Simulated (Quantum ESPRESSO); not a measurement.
Output of a Quantum ESPRESSO run (abridged):

```
     Message from routine setup:
     using ibrav=0 with symmetry is DISCOURAGED, use correct ibrav instead
     G-vector sticks info
     --------------------
     sticks:   dense  smooth     PW     G-vecs:    dense   smooth      PW
     Sum        4721    3777   1067               143471   102621   15367

     bravais-lattice index     =            0
     lattice parameter (alat)  =      15.4207  a.u.
     unit-cell volume          =    2150.2540 (a.u.)^3
     number of atoms/cell      =           28
     number of atomic types    =            3
     number of electrons       =       228.00
     number of Kohn-Sham states=          137
     kinetic-energy cutoff     =      50.0000  Ry
     charge density cutoff     =     250.0000  Ry
     scf convergence threshold =      1.0E-10
     mixing beta               =       0.7000
     number of iterations used =            8  plain     mixing
     Exchange-correlation= SLA  PZ   NOGX NOGC
                           (   1   1   0   0   0   0   0)

     crystal axes: (cart. coord. in units of alat)
               a(1) = (  -0.331641   0.627363   0.704578 )
               a(2) = (   0.331641  -0.627363   0.704578 )
               a(3) = (   0.331641   0.627363  -0.704578 )

     reciprocal axes: (cart. coord. in units 2 pi/alat)
               b(1) = (  0.000000  0.796987  0.709645 )
               b(2) = (  1.507655  0.000000  0.709645 )
               b(3) = (  1.507655  0.796987  0.000000 )

     ./mg_lda_v1.4.uspp.F.UPF
     Pseudo is Ultrasoft, Zval = 10.0
     Using radial grid of  821 points,  7 beta functions with:
     Q(r) pseudized with  8 coefficients,  rinner =    1.200   1.200   1.200
                                                       1.200   1.200

     ./ge_lda_v1.4.uspp.F.UPF
     Pseudo is Ultrasoft + core correction, Zval = 14.0
     Using radial grid of  873 points,  6 beta functions with:
     Q(r) pseudized with  8 coefficients,  rinner =    1.400   1.400   1.400
                                                       1.400   1.400

     ./n_lda_v1.2.uspp.F.UPF
     Pseudo is Ultrasoft + core correction, Zval =  5.0
     Using radial grid of  729 points,  4 beta functions with:
     Q(r) pseudized with  8 coefficients,  rinner =    0.900   0.900   0.900

     atomic species   valence    mass     pseudopotential
     Mg               10.00    24.30500     Mg( 1.00)
     Ge               14.00    72.63000     Ge( 1.00)
     N                 5.00    14.00700     N ( 1.00)

      8 Sym. Ops., with inversion, found ( 4 have fractional translation)

   Cartesian axes

     site n.     atom                  positions (alat units)
         1        Mg     tau(   1) = (   0.1446551   0.5761575   0.7045781  )
         2        Mg     tau(   2) = (   0.1869857   0.0512054   0.0000000  )
         3        Mg     tau(   3) = (   0.1446551   0.6785682   0.0000000  )
         4        Mg     tau(   4) = (   0.1869857  -0.0512054   0.7045781  )
         5        Mg     tau(   5) = (   0.2728143   0.3365927   0.1644767  )
         6        Mg     tau(   6) = (   0.0588264   0.2907701   0.5401014  )
   [... 17 lines left out ...]
        24        N      tau(  24) = (   0.1949053   0.7636511  -0.2367664  )
        25        N      tau(  25) = (   0.0946768   0.4326294   0.0000000  )
        26        N      tau(  26) = (   0.2369640   0.1947334   0.7045781  )
        27        N      tau(  27) = (   0.4263176   0.1947334   0.0000000  )
        28        N      tau(  28) = (  -0.0946768   0.4326294   0.7045781  )

     number of k points=     8  Gaussian smearing, width (Ry)=  0.0015
                       cart. coord. in units 2pi/alat
        k(    1) = (   0.0000000   0.0000000   0.0000000), wk =   0.0740741
        k(    2) = (   0.5025518   0.2656623   0.0000000), wk =   0.2962963
        k(    3) = (   0.5025518   0.0000000   0.2365482), wk =   0.2962963
        k(    4) = (   1.0051036   0.2656623   0.2365482), wk =   0.5925926
        k(    5) = (  -0.0000000  -0.2656623   0.2365482), wk =   0.2962963
        k(    6) = (  -0.0000000  -0.0000000   0.4730964), wk =   0.1481481
        k(    7) = (  -0.0000000   0.5313246  -0.0000000), wk =   0.1481481
        k(    8) = (  -1.0051036  -0.0000000  -0.0000000), wk =   0.1481481

     Dense  grid:   143471 G-vectors     FFT dimensions: (  80,  80,  80)

     Smooth grid:   102621 G-vectors     FFT dimensions: (  72,  72,  72)

     Initial potential from superposition of free atoms

     starting charge     223.7957, renormalised to     228.0000

     Self-consistent Calculation

     iteration #  1     ecut=    50.00 Ry     beta= 0.70
     Davidson diagonalization with overlap
     ethr =  1.00E-02,  avg # of iterations =  6.4

     total energy              =   -2416.10543724 Ry
     estimated scf accuracy    <       9.16725579 Ry

     iteration #  2     ecut=    50.00 Ry     beta= 0.70
     Davidson diagonalization with overlap
     ethr =  4.02E-03,  avg # of iterations =  4.1

     total energy              =   -2417.95270051 Ry
     estimated scf accuracy    <      12.53107642 Ry

     iteration #  3     ecut=    50.00 Ry     beta= 0.70
     Davidson diagonalization with overlap
     ethr =  4.02E-03,  avg # of iterations =  2.0

     total energy              =   -2420.27027341 Ry
     estimated scf accuracy    <       0.68327248 Ry

   [... 7 blocks of this kind left out ...]

     iteration # 11     ecut=    50.00 Ry     beta= 0.70
     Davidson diagonalization with overlap
     ethr =  1.60E-12,  avg # of iterations =  2.1

     total energy              =   -2420.40337661 Ry
     estimated scf accuracy    <          1.4E-10 Ry

     iteration # 12     ecut=    50.00 Ry     beta= 0.70
     Davidson diagonalization with overlap
     ethr =  1.00E-13,  avg # of iterations =  2.5

     End of self-consistent calculation

          k = 0.0000 0.0000 0.0000 ( 12859 PWs)   bands (ev):

   -65.5105 -65.5105 -65.0332 -65.0325 -65.0273 -65.0267 -65.0237 -65.0232
   -65.0180 -65.0176 -64.9561 -64.9559 -64.9425 -64.9425 -32.9777 -32.9775
   -32.9549 -32.9548 -32.9425 -32.9424 -32.5446 -32.5364 -32.5355 -32.5305
   [... 15 lines left out ...]

          k = 0.5026 0.2657 0.0000 ( 12843 PWs)   bands (ev):

   -65.5105 -65.5105 -65.0308 -65.0302 -65.0260 -65.0256 -65.0250 -65.0245
   -65.0204 -65.0199 -64.9556 -64.9555 -64.9430 -64.9430 -32.9777 -32.9775
   -32.9549 -32.9548 -32.9426 -32.9425 -32.5415 -32.5349 -32.5338 -32.5302
   [... 15 lines left out ...]

   [... 6 blocks of this kind left out ...]

     the Fermi energy is     8.7646 ev

!    total energy              =   -2420.40337661 Ry
     estimated scf accuracy    <          7.8E-12 Ry
     smearing contrib. (-TS)   =      -0.00000000 Ry
     internal energy E=F+TS    =   -2420.40337661 Ry

     The total energy is F=E-TS. E is the sum of the following terms:
     one-electron contribution =   -1554.35721322 Ry
     hartree contribution      =     838.08801143 Ry
     xc contribution           =    -411.31825875 Ry
     ewald contribution        =   -1292.81591607 Ry

     convergence has been achieved in  12 iterations

     Forces acting on atoms (cartesian axes, Ry/au):

     atom    1 type  1   force =    -0.00036312   -0.00231162    0.00000000
     atom    2 type  1   force =     0.00036312    0.00231162    0.00000000
     atom    3 type  1   force =    -0.00036312    0.00231162   -0.00000000
     atom    4 type  1   force =     0.00036312   -0.00231162    0.00000000
     atom    5 type  1   force =    -0.00026815   -0.00034484    0.00240028
     atom    6 type  1   force =     0.00026815    0.00034484   -0.00240028
   [... 17 lines left out ...]
     atom   24 type  3   force =    -0.00393527    0.00429497    0.00196440
     atom   25 type  3   force =    -0.00063372    0.00006112    0.00000000
     atom   26 type  3   force =     0.00063372   -0.00006112    0.00000000
     atom   27 type  3   force =    -0.00063372   -0.00006112    0.00000000
     atom   28 type  3   force =     0.00063372    0.00006112    0.00000000

     Total force =     0.019326     Total SCF correction =     0.000010

          total   stress  (Ry/bohr**3)                   (kbar)     P=        8.56
   0.00007199  -0.00000000  -0.00000000           10.59       -0.00       -0.00
   0.00000000   0.00007041   0.00000000            0.00       10.36        0.00
   0.00000000   0.00000000   0.00003222            0.00        0.00        4.74

   JOB DONE.
```

What input produced this log?

Other spellings and defaults could give the same log, and not every line can be read from it. The input that was run (DFT, LDA (PZ), plane waves, GBRV 1.5 ultrasoft (LDA) pseudopotentials):

```fortran
&CONTROL
  calculation = 'scf'
  prefix = 'pwscf'
  outdir = './out'
  pseudo_dir = './'
  tprnfor = .true.
  tstress = .true.
/
&SYSTEM
  ibrav = 0
  nat = 28
  ntyp = 3
  ecutwfc = 50
  ecutrho = 250
  occupations = 'smearing'
  smearing = 'gaussian'
  degauss = 0.00147
/
&ELECTRONS
  conv_thr = 1.0d-10
  mixing_beta = 0.7
/
ATOMIC_SPECIES
Mg    24.3050  mg_lda_v1.4.uspp.F.UPF
Ge    72.6300  ge_lda_v1.4.uspp.F.UPF
N     14.0070  n_lda_v1.2.uspp.F.UPF
ATOMIC_POSITIONS {bohr}
Mg    2.230685304    8.884763308   10.865101296
Mg    2.883454051    0.789623447    0.000000000
Mg    2.230685304   10.464010202    0.000000000
Mg    2.883454051   -0.789623447   10.865101296
Mg    4.206993316    5.190501982    2.536349246
Mg    0.907146039    4.483884773    8.328752050
Mg    0.907146039    4.483884773   13.401450542
Mg    4.206993316    5.190501982   -2.536349246
Mg    4.206993316   -5.190501982    8.328752050
Mg    0.907146039   14.864888736    2.536349246
Mg    6.021285394    5.190501982    8.328752050
Mg   -0.907146039    4.483884773    2.536349246
Mg    0.000000000    9.674386755    5.432550648
Mg    5.114139355    0.000000000    5.432550648
Ge    0.000000000    0.000000000   16.297651944
Ge    0.000000000    0.000000000    5.432550648
N     3.005579699    7.572722976    7.213992657
N     2.108559656    2.101663779    3.651108639
N    -3.005579699   11.776050533    7.213992657
N     8.119719054   -2.101663779    3.651108639
N     3.005579699   11.776050533    3.651108639
N     2.108559656   -2.101663779    7.213992657
N     2.108559656   -2.101663779   14.516209935
N     3.005579699   11.776050533   -3.651108639
N     1.459984503    6.671457106    0.000000000
N     3.654154852    3.002929649   10.865101296
N     6.574123858    3.002929649    0.000000000
N    -1.459984503    6.671457106   10.865101296
K_POINTS {automatic}
3 3 3  0 0 0
CELL_PARAMETERS {angstrom}
  -2.706286000     5.119465000     5.749564000
   2.706286000    -5.119465000     5.749564000
   2.706286000     5.119465000    -5.749564000
```

The starting cell comes from a database of computed structures (which also holds hypothetical and non-ambient phases and stackings), without a prior relaxation at this level. Its lattice was rescaled by a random factor within 2.5 % of one.
